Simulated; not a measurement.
```xyz
20
Lattice="2.6049 -4.5119 0.0000 2.6049 1.5040 4.6634 -5.2097 -3.0079 4.6633" Properties=species:S:1:pos:R:3 pbc="T T T"
Ga     0.0000     0.0000     2.0661
Ga     0.0001    -3.0079     6.7295
Ga    -2.6048    -1.5039     7.2607
Ga     0.0000    -3.0079     2.5973
Sc     0.0000     0.0000     5.0180
Sc    -2.6048    -4.5118     5.0179
Sc    -2.6049    -1.5039     4.3088
Sc     2.6049    -1.5040     4.3088
O      1.0315    -4.4488     3.4641
O     -1.5733    -2.9448     8.1275
O     -1.0315    -1.5670     5.8627
O      1.5734    -3.0710     1.1993
O     -1.8728    -5.9060     3.4641
O      0.7321    -1.3941     3.4641
O     -0.7321    -1.6138     1.1993
O     -0.7320    -4.6217     5.8627
O     -1.7636    -3.1807     3.4641
O      3.4462    -3.1808     3.4641
O      1.7637    -2.8350     5.8627
O     -3.4461    -2.8350     5.8627
```

Values marked by level come from PBE (plane waves to 420 eV, PAW); HSE06 (plane waves to 420 eV, PAW). Geometries and values that name no level are of the first. No spin–orbit coupling; PBE gaps are too small against experiment. Its k-point mesh 5×4×3, Fermi–Dirac width 0.01 eV. HSE06 ran on meshes of its own (3×3×2); its edges and gaps are taken over the mesh and over extra points off it, mostly where PBE has its edges.

**Question.** Give the composition and order of this alloy cell, and its volume, bond lengths and gap.

**Answer.** A 20-atom cell of (Ga,Sc)2O3 started in the corundum structure, site fractions Ga 0.500, Sc 0.500, short-range order +0.50 in the first shell of the mixed sites (0 is random, a negative value favours unlike neighbours), space group R-3 at the end, an ordered arrangement that its symmetry holds.
* **volume per atom**: 10.96 Å³
* **Ga–O bonds**: 2.039 Å on average, from 1.973 to 2.106 (24)
* **O–Sc bonds**: 2.135 Å on average, from 2.057 to 2.212 (24)
* **structure type**: still corundum-like, with six O around every Ga and Sc; Ga and Sc fill alternate layers, as in ilmenite
* **PBE gap over the mesh and a search of the zone**: 4.24 eV
* **HSE06 gap (3×3×2 mesh and listed points off it)**: 6.04 eV
